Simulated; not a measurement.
Input and output of a self-consistent single point for a (111) slab of ZrO2 (cut from a parent of space group no. 225; 9 atoms in the cell) (unnamed code).

Method: PBE (plane waves, PAW; the unnamed code).

```yaml
crystal:
  lattice:
    - [3.61717, 0.00000, 0.00000]
    - [1.80859, 3.13256, 0.00000]
    - [0.00000, 0.00000, 21.38348]
  atoms:
    - { symbol: O, position: [0.33333, 0.33333, 0.32736] }
    - { symbol: O, position: [0.00000, 0.00000, 0.39641] }
    - { symbol: O, position: [0.66667, 0.66667, 0.46547] }
    - { symbol: O, position: [0.33333, 0.33333, 0.53453] }
    - { symbol: O, position: [0.00000, 0.00000, 0.60359] }
    - { symbol: O, position: [0.66667, 0.66667, 0.67264] }
    - { symbol: Zr, position: [0.66667, 0.66667, 0.36188] }
    - { symbol: Zr, position: [0.00000, 0.00000, 0.50000] }
    - { symbol: Zr, position: [0.33333, 0.33333, 0.63811] }
```

Reference input (self-consistent single point, DFT, PBE, plane waves, default PAW files): basis.ecutwfc = 420 eV; kpoints.mp_grid.grid = 7 7 1; hamiltonian.xc = pbe; hamiltonian.pseudopotentials = {kind: paw} (the program's default PAW files); scf.occupations.method = fermi_dirac; scf.occupations.width = 0.01 eV. This run's input differs from it in these lines:

Unnamed-code input:
```diff
@@ -16,3 +16,3 @@
 basis:
-  ecutwfc: 420.0
+  ecutwfc: 505.0
 kpoints:
```

Output (repeated stretches shortened):

```
SCF iter   1: F=—  HF=-15970.254605 eV  |F-HF|=—  |Δ(HF+E_count)|=         —  Δρ=3.27e-3  dr2=7.03e-2  ethr=1.77e-3  ⟨swp⟩=8.0  Hψ=1674  notcnv=0
all-band conjugate gradients solve this SCF's bands
preconditioner: auto → Resta (q_TF=auto, 2.229 Å⁻¹)
SCF iter   2: F=—  HF=-15970.243492 eV  |F-HF|=—  |Δ(HF+E_count)|=   1.11e-2  Δρ=3.01e-3  dr2=1.80e-2  ethr=9.76e-5  ⟨swp⟩=3.6  Hψ=658  notcnv=0  defer=8
   [... lines left out ...]
SCF iter   5: F=—  HF=-15970.240512 eV  |F-HF|=—  |Δ(HF+E_count)|=   1.04e-4  Δρ=1.31e-4  dr2=3.18e-5  ethr=4.78e-7  ⟨swp⟩=2.9  Hψ=661  notcnv=0  defer=8
SCF iter   6: F=—  HF=-15970.240806 eV  |F-HF|=—  |Δ(HF+E_count)|=   2.94e-4  Δρ=5.77e-5  dr2=5.27e-6  ethr=4.41e-8  ⟨swp⟩=2.9  Hψ=755  notcnv=0  defer=8
SCF iter   7: F=—  HF=-15970.240807 eV  |F-HF|=—  |Δ(HF+E_count)|=   1.21e-6  Δρ=1.21e-5  dr2=1.96e-7  ethr=7.32e-9  ⟨swp⟩=2.0  Hψ=500  notcnv=0  defer=8
SCF iter   8: F=-15970.240808 eV  HF=-15970.240808 eV  |F-HF|=1.27e-8  |Δ(HF+E_count)|=   5.56e-7  Δρ=2.42e-6  dr2=1.15e-8  ethr=1.39e-10  ⟨swp⟩=14.4  Hψ=1603  notcnv=0
SCF 1 converged in 8 iterations: F = -15970.240808 eV  dr2 = 1.15e-8
Free energy (F): -15970.240808 eV
Internal energy: -15970.240808 eV  (E = F + TS)
E sigma→0 (E₀):  -15970.240808 eV
Fermi energy:    2.877438 eV
--- Forces (eV/Å), atoms counted from 1 ---
  atom   1  O     -0.00000000    -0.00000000    -0.56076704
  atom   2  O     -0.00000000     0.00000000     0.30709624
  atom   3  O      0.00000000    -0.00000000    -0.39434652
  atom   4  O     -0.00000000     0.00000000     0.39434652
  atom   5  O      0.00000000    -0.00000000    -0.30709624
  atom   6  O      0.00000000     0.00000000     0.56076704
  atom   7  Zr    -0.00000000     0.00000000     0.85606582
  atom   8  Zr     0.00000000    -0.00000000     0.00000000
  atom   9  Zr     0.00000000    -0.00000000    -0.85606582
--- Stress (GPa, compression-positive) ---
       -4.749753      -0.000000       0.000000
       -0.000000      -4.749753      -0.000000
        0.000000      -0.000000      -1.120316
  P = ⅓ Tr σ = -3.5399 GPa (-35.399 kbar)
  The stress holds the Pulay correction. Without it, at fixed plane waves, as pw.x and ABINIT print it: P = -3.5435 GPa
```

The run converged in 8 iterations. Against the reference run the free energy goes down by 3.5 meV/atom, the largest force stays at 0.856 eV/Å and the gap on the mesh stays at 3.618 eV.

The starting cell has typed, rounded lattice constants, without a prior relaxation at this level. The slab is cut from that crystal, and its faces are unrelaxed. Its lattice was rescaled by up to half a per cent. Spin polarisation is off, though cut faces can carry moments; a gap of a slab can lie between surface states.
